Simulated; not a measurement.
# What strain tensor (xx, yy, zz, yz, xz, xy) = (+0.23, +0.39, −1.39, +0.26, +1.83, −0.41) % does to LaReN3

Take LaReN₃ in the cubic perovskite structure (space group Pm-3m, No. 221; a = 3.922 Å; a cell from a computed database, its experimental status unchecked) as the base. Axes: x, y, z lie along the cube axes.

Modification: the symmetric strain tensor [0.0023 -0.0040 0.0183; -0.0040 0.0039 0.0026; 0.0183 0.0026 -0.0139], atoms relaxed at fixed cell.

The values are results of PBEsol (PAW, spin-orbit coupling left out), not measurements. Γ-centred 12×12×12 mesh, Fermi–Dirac width 0.05 eV.

```tsv
quantity	base	changed	shift
volume per atom	12.06 Å³	11.97 Å³	-0.098 Å³
space group	Pm-3m (No. 221)	P-1 (No. 2)	–
shortest interatomic distance	3.706 bohr	3.655 bohr	-0.051 bohr
energy relative to the base (free energy F)	0 meV/atom	+11 meV/atom	+11 meV/atom
pressure (mean of the normal stresses, compression positive)	0.0 GPa	2.5 GPa	+2.5 GPa
band gap	zero	zero	–
stress (xx, yy, zz, yz, xz, xy; compression positive) (rough)	–	(0.6, 0.0, 6.9, -0.7, -4.8, 1.1) GPa	–
```

Final structure:

```yaml
crystal:
  lattice:
    - [3.93092, -0.01588, 0.07177]
    - [-0.01588, 3.93720, 0.01020]
    - [0.07177, 0.01020, 3.86739]
  atoms:
    - { symbol: La, position: [0.00000, 0.00000, 0.00000] }
    - { symbol: Re, position: [0.50000, 0.50000, 0.50000] }
    - { symbol: N, position: [0.00000, 0.50000, 0.50000] }
    - { symbol: N, position: [0.50000, 0.00000, 0.50000] }
    - { symbol: N, position: [0.50000, 0.50000, 0.00000] }
```

Without a gap, meshes like the base's 12×12×12 leave anisotropic stresses uncertain by several tenths of a GPa, and small strain energies with them. Whether these cells are dynamically stable was not tested. The final runs are not spin-polarised. An odd electron count without spin: LaReN3. Many cubic perovskites are stable only at high temperature; tilts and polar distortions were not tested.
